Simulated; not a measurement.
The reference is CaF2 (space group Pmc2_1, No. 26; a cell from a computed database, its experimental status unchecked).

```
CaF2
1.0
    3.46966     0.00000     0.00000
    0.00000     4.10548     0.00000
    0.00000     0.00000     5.87606
Ca F
2 4
Cartesian
  0.00000   0.59157   4.12576
  0.00000   3.51390   1.18773
  1.73483   0.36362   5.75565
  1.73483   3.74186   2.81761
  0.00000   2.59654   5.00266
  0.00000   1.50893   2.06463
```

Levels (PAW): PBEsol (420 eV, no spin-orbit coupling); HSE06 (420 eV, no spin-orbit coupling).

Its gap is 6.32 eV with PBEsol and 8.63 eV with HSE06.

Perturbation: every Ca is replaced by Be, then cell and atoms are relaxed.

With PBEsol the gap becomes 8.39 eV.

Task: If the HSE06 correction stayed the same, what would the HSE06 gap be, and what does the HSE06 run give?

Result: A rigid correction of +2.31 eV gives 10.70 eV. The HSE06 run gives 10.75 eV, so the correction itself changes by +0.05 eV.

Single points use the geometry relaxed with PBEsol. HSE06 was sampled on its mesh, a few special points and the semilocal edge points, so its gap is an upper bound. Stability against distortions was not tested. As relaxed here, BeF2 is a hypothetical phase, not in the database extracts checked. BeF2 (to P-4m2) changed shape or symmetry markedly on relaxing and may have left the parent's structure type.
